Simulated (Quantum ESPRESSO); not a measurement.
**Quantum ESPRESSO run on Zn2GaCuSe4 (I-42m, 8 atoms in the cell): self-consistent single point**

Method: LDA (PZ), PSlibrary PAW (LDA) pseudopotentials (plane waves; Quantum ESPRESSO 7.5).

Input as run:

```fortran
&CONTROL
    calculation = 'scf',
    prefix = 'zn2gacuse4',
    outdir = './tmp/',
    pseudo_dir = './',
    tprnfor = .true.,
    tstress = .true.,
/
&SYSTEM
    ibrav = 0,
    nat = 8,
    ntyp = 4,
    ecutwfc = 70,
    ecutrho = 420,
    occupations = 'smearing',
    smearing = 'fermi-dirac',
    degauss = 0.00147,
/
&ELECTRONS
    conv_thr = 1.0d-10,
/
ATOMIC_SPECIES
Zn    65.3800  Zn.pz-dn-kjpaw_psl.1.0.0.UPF
Ga    69.7230  Ga.pz-dn-kjpaw_psl.1.0.0.UPF
Cu    63.5460  Cu.pz-dn-kjpaw_psl.1.0.0.UPF
Se    78.9710  Se.pz-n-kjpaw_psl.1.0.0.UPF
ATOMIC_POSITIONS {crystal}
Zn    0.75000000    0.25000000    0.50000000
Zn    0.25000000    0.75000000    0.50000000
Ga    0.50000000    0.50000000    0.00000000
Cu    0.00000000    0.00000000    0.00000000
Se    0.12590000    0.12590000    0.49750000
Se    0.87410000    0.37160000    0.00000000
Se    0.62840000    0.62840000    0.50250000
Se    0.37160000    0.87410000    0.00000000
K_POINTS {automatic}
3 3 3  0 0 0
CELL_PARAMETERS {angstrom}
  -2.85330000     2.85330000     5.68207500
   2.85330000    -2.85330000     5.68207500
   2.85330000     2.85330000    -5.68207500
```

Output, abridged:

```
     file Zn.pz-dn-kjpaw_psl.1.0.0.UPF: wavefunction(s)  4S 3D renormalized
     file Ga.pz-dn-kjpaw_psl.1.0.0.UPF: wavefunction(s)  4S renormalized
     file Cu.pz-dn-kjpaw_psl.1.0.0.UPF: wavefunction(s)  4S 3D renormalized
     file Se.pz-n-kjpaw_psl.1.0.0.UPF: wavefunction(s)  4S renormalized
     Message from routine setup:
     using ibrav=0 with symmetry is DISCOURAGED, use correct ibrav instead
     G-vector sticks info
     --------------------
     sticks:   dense  smooth     PW     G-vecs:    dense   smooth      PW
     Sum        5455    3653   1015               181523    98721   14483

     bravais-lattice index     =            0
     lattice parameter (alat)  =      13.1697  a.u.
     unit-cell volume          =    1248.7009 (a.u.)^3
     number of atoms/cell      =            8
     number of atomic types    =            4
     number of electrons       =        72.00
     number of Kohn-Sham states=           43
     kinetic-energy cutoff     =      70.0000  Ry
     charge density cutoff     =     420.0000  Ry
     scf convergence threshold =      1.0E-10
     mixing beta               =       0.7000
     number of iterations used =            8  plain     mixing
     Exchange-correlation= SLA  PZ   NOGX NOGC
                           (   1   1   0   0   0   0   0)

     crystal axes: (cart. coord. in units of alat)
               a(1) = (  -0.409420   0.409420   0.815322 )
               a(2) = (   0.409420  -0.409420   0.815322 )
               a(3) = (   0.409420   0.409420  -0.815322 )

     reciprocal axes: (cart. coord. in units 2 pi/alat)
               b(1) = (  0.000000  1.221238  0.613255 )
               b(2) = (  1.221238  0.000000  0.613255 )
               b(3) = (  1.221238  1.221238  0.000000 )

     ./Zn.pz-dn-kjpaw_psl.1.0.0.UPF
     Pseudo is Projector augmented-wave + core cor, Zval = 12.0
     Shape of augmentation charge: PSQ
     Using radial grid of 1201 points,  6 beta functions with:
     Q(r) pseudized with 0 coefficients

     ./Ga.pz-dn-kjpaw_psl.1.0.0.UPF
     Pseudo is Projector augmented-wave + core cor, Zval = 13.0
     Shape of augmentation charge: PSQ
     Using radial grid of 1205 points,  6 beta functions with:
     Q(r) pseudized with 0 coefficients

     ./Cu.pz-dn-kjpaw_psl.1.0.0.UPF
     Pseudo is Projector augmented-wave + core cor, Zval = 11.0
     Shape of augmentation charge: PSQ
     Using radial grid of 1199 points,  6 beta functions with:
     Q(r) pseudized with 0 coefficients

     ./Se.pz-n-kjpaw_psl.1.0.0.UPF
     Pseudo is Projector augmented-wave + core cor, Zval =  6.0
     Shape of augmentation charge: PSQ
     Using radial grid of 1211 points,  4 beta functions with:
     Q(r) pseudized with 0 coefficients

     atomic species   valence    mass     pseudopotential
     Zn               12.00    65.38000     Zn( 1.00)
     Ga               13.00    69.72300     Ga( 1.00)
     Cu               11.00    63.54600     Cu( 1.00)
     Se                6.00    78.97100     Se( 1.00)

      8 Sym. Ops. (no inversion) found

   Cartesian axes

     site n.     atom                  positions (alat units)
         1        Zn     tau(   1) = (  -0.0000000   0.4094205   0.4076609  )
         2        Zn     tau(   2) = (   0.4094205  -0.0000000   0.4076609  )
         3        Ga     tau(   3) = (   0.0000000   0.0000000   0.8153219  )
         4        Cu     tau(   4) = (   0.0000000   0.0000000   0.0000000  )
         5        Se     tau(   5) = (   0.2036867   0.2036867  -0.2003246  )
         6        Se     tau(   6) = (  -0.2057338   0.2057338   1.0156464  )
         7        Se     tau(   7) = (   0.2057338   0.2057338   0.6149973  )
         8        Se     tau(   8) = (   0.2057338  -0.2057338   1.0156464  )

     number of k points=     6  Fermi-Dirac smearing, width (Ry)=  0.0015
                       cart. coord. in units 2pi/alat
        k(    1) = (   0.0000000   0.0000000   0.0000000), wk =   0.0740741
        k(    2) = (   0.4070795   0.4070795   0.0000000), wk =   0.2962963
        k(    3) = (   0.4070795   0.0000000   0.2044182), wk =   0.5925926
        k(    4) = (   0.8141589   0.4070795   0.2044182), wk =   0.5925926
        k(    5) = (  -0.0000000  -0.0000000   0.4088365), wk =   0.1481481
        k(    6) = (  -0.0000000   0.8141589  -0.0000000), wk =   0.2962963

     Dense  grid:   181523 G-vectors     FFT dimensions: (  90,  90,  90)

     Smooth grid:    98721 G-vectors     FFT dimensions: (  72,  72,  72)

     Initial potential from superposition of free atoms

     starting charge      71.9920, renormalised to      72.0000

     Self-consistent Calculation

     iteration #  1     ecut=    70.00 Ry     beta= 0.70
     Davidson diagonalization with overlap
     ethr =  1.00E-02,  avg # of iterations =  3.0

     Threshold (ethr) on eigenvalues was too large:
     Diagonalizing with lowered threshold

     Davidson diagonalization with overlap
     ethr =  2.36E-04,  avg # of iterations =  6.0

     total energy              =   -1688.93084139 Ry
     estimated scf accuracy    <       0.15365495 Ry

     iteration #  2     ecut=    70.00 Ry     beta= 0.70
     Davidson diagonalization with overlap
     ethr =  2.13E-04,  avg # of iterations =  4.2

     total energy              =   -1688.90092108 Ry
     estimated scf accuracy    <       0.29826399 Ry

     iteration #  3     ecut=    70.00 Ry     beta= 0.70
     Davidson diagonalization with overlap
     ethr =  2.13E-04,  avg # of iterations =  2.0

     total energy              =   -1688.97040163 Ry
     estimated scf accuracy    <       0.13340274 Ry

   [... 13 blocks of this kind left out ...]

     iteration # 17     ecut=    70.00 Ry     beta= 0.70
     Davidson diagonalization with overlap
     ethr =  7.73E-13,  avg # of iterations =  2.0

     total energy              =   -1688.99126707 Ry
     estimated scf accuracy    <          1.1E-10 Ry

     iteration # 18     ecut=    70.00 Ry     beta= 0.70
     Davidson diagonalization with overlap
     ethr =  1.52E-13,  avg # of iterations =  6.0

     End of self-consistent calculation

          k = 0.0000 0.0000 0.0000 ( 12385 PWs)   bands (ev):

    -9.6199  -9.6114  -9.6114  -9.5043  -9.4957  -8.2984  -7.0799  -7.0799
    -7.0778  -1.4587  -1.3795  -1.3795  -1.3130  -1.2645  -1.2524  -1.1806
    -1.1310  -1.0990  -1.0990  -0.9559   0.4176   0.8286   1.8469   1.9204
     2.0971   2.0971   2.6286   2.6286   3.4255   3.6236   3.6236   3.9379
     4.3247   5.5193   5.5193   5.5798   5.8152   7.8100   8.1372  10.0220
    10.0221  10.2713  10.5692

          k = 0.4071 0.4071 0.0000 ( 12362 PWs)   bands (ev):

    -9.6250  -9.6163  -9.6157  -9.5034  -9.4952  -7.8585  -7.3324  -7.2728
    -7.1449  -1.4976  -1.3679  -1.3542  -1.2940  -1.2805  -1.2234  -1.1748
    -1.1706  -1.1248  -1.1187  -0.8245  -0.0464   0.6221   1.4306   1.6938
     2.6755   2.7237   2.8533   3.0435   3.2816   3.4589   3.7119   4.2068
     4.5257   4.6149   4.9345   5.3158   7.4383   8.2230   8.5829   8.9769
    10.1481  10.6192  10.8206

   [... 4 blocks of this kind left out ...]

     the Fermi energy is     5.6984 ev

!    total energy              =   -1688.99126707 Ry
     estimated scf accuracy    <          2.1E-11 Ry
     smearing contrib. (-TS)   =      -0.00000445 Ry
     internal energy E=F+TS    =   -1688.99126263 Ry

     The total energy is F=E-TS. E is the sum of the following terms:
     one-electron contribution =    -365.67801348 Ry
     hartree contribution      =     251.59679022 Ry
     xc contribution           =    -199.94294133 Ry
     ewald contribution        =    -349.90853558 Ry
     one-center paw contrib.   =   -1025.05856245 Ry

     convergence has been achieved in  18 iterations

     Forces acting on atoms (cartesian axes, Ry/au):

     atom    1 type  1   force =     0.00000000    0.00000000    0.00000000
     atom    2 type  1   force =     0.00000000    0.00000000    0.00000000
     atom    3 type  2   force =     0.00000000    0.00000000    0.00000000
     atom    4 type  3   force =    -0.00000000   -0.00000000    0.00000000
     atom    5 type  4   force =    -0.00232505   -0.00232505    0.00138729
     atom    6 type  4   force =    -0.00232505    0.00232505   -0.00138729
     atom    7 type  4   force =     0.00232505    0.00232505    0.00138729
     atom    8 type  4   force =     0.00232505   -0.00232505   -0.00138729

     Total force =     0.007138     Total SCF correction =     0.000000

          total   stress  (Ry/bohr**3)                   (kbar)     P=      -52.88
  -0.00035755   0.00000000   0.00000000          -52.60        0.00        0.00
   0.00000000  -0.00035755   0.00000000            0.00      -52.60        0.00
   0.00000000   0.00000000  -0.00036323            0.00        0.00      -53.43

   JOB DONE.
```

The run converged in 18 iterations.

The starting cell comes from a database of computed structures (which also holds hypothetical and non-ambient phases and stackings), without a prior relaxation at this level. Spin polarisation is off. With a pressure of about -5 GPa the cell is away from its equilibrium volume at this level.

Cost on one core of a shared machine: roughly 3 min.
